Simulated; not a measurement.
**Defect calculation: As vacancy (V_As) in zinc-blende BAs**

These are PBE, PAW (plane waves to 420 eV) values and carry that method's errors. Cell: 64 sites, 2×2×2; final energies on a 2×2×2 shifted mesh. Site at the start: the As site. Charged cells carry a point-charge image correction with potential alignment at far atoms. Dielectric constants: PBE linear response of the host. Host gap at this level: 1.20 eV. These values are not converged in cell size to better than tenths of an eV. PBE underestimates the host's gap, which shifts levels and can delocalise carriers. Spin–orbit coupling is left out. Each state is the lowest found from its start. Only charge −1 was run from two starting moments; at the other charges, 0.00 in the last column compares with no other spin state.

```csv
charge,moment (μB),largest move off a lattice site (Å),image correction with alignment (eV),above the lowest spin state (eV)
+3*,not spin-polarised,0.41,–,0.00
+2*,1.0,0.30,–,0.00
+1,not spin-polarised,0.17,-0.25,0.00
0†,1.0,0.13,0.00,0.00
−1†,0.0,0.09,0.59,0.00
−1†,not spin-polarised,0.09,0.59,0.00
```

* At this level the carrier isn't localised at the defect: at charge +3 holes occupy the valence band; at charge +2 holes occupy the valence band. Such a state is shallow or no state of the defect, and this cell gives it no level.

† Not settled in this cell, so no level is given: charge 0: a level filled in part; charge −1: a level filled in part.

Starting moments that weren't kept: charge −1 began with 2 μB and ended with 0.0. As its level is filled in part, this doesn't show that the true ground state has no moment.

All states together cost around 3 core-hours (rough).
